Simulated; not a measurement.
The parent structure is black phosphorus, P (space group Cmce, No. 64; layered, stacked along the Cartesian y axis; relaxed with 0.1 eV smearing). At this level the cell contracts strongly along z, from 4.38 Å at the start to 3.82 Å, and becomes a metal with overlapping bands, whereas real black phosphorus is a semiconductor at ambient pressure. The responses below are those of this contracted metallic state.

```
CELL_PARAMETERS angstrom
      1.67535    -4.94397     0.00000
      1.67535     4.94397     0.00000
      0.00000     0.00000     3.81950
ATOMIC_POSITIONS crystal
  P  0.88865 0.11135 0.05634
  P  0.11135 0.88865 0.94366
  P  0.38865 0.61135 0.44366
  P  0.61135 0.38865 0.55634
```

Cartesian axes are those of the cell as printed.

The values are results of PBEsol-D3(BJ)/PAW, scalar-relativistic without spin-orbit coupling, not measurements.

For the base:

Pressure: 0.0 GPa

Perturbation: strain tensor (xx, yy, zz, yz, xz, xy) = (+0.55, +0.02, +1.58, +0.05, −0.06, +1.47) %; the atoms relax in the strained cell.

Q: What does the calculation give for the pressure after the change?

A: The pressure (mean of the normal stresses, compression positive) goes from zero to -1.0 GPa.

Q: Predict the new largest internal atomic displacement.

A: The largest internal atomic displacement is 0.037 Å.

Q: What happens to the energy relative to the base?

A: The energy rises by 2.4 meV/atom.

No phonon test of stability was made.
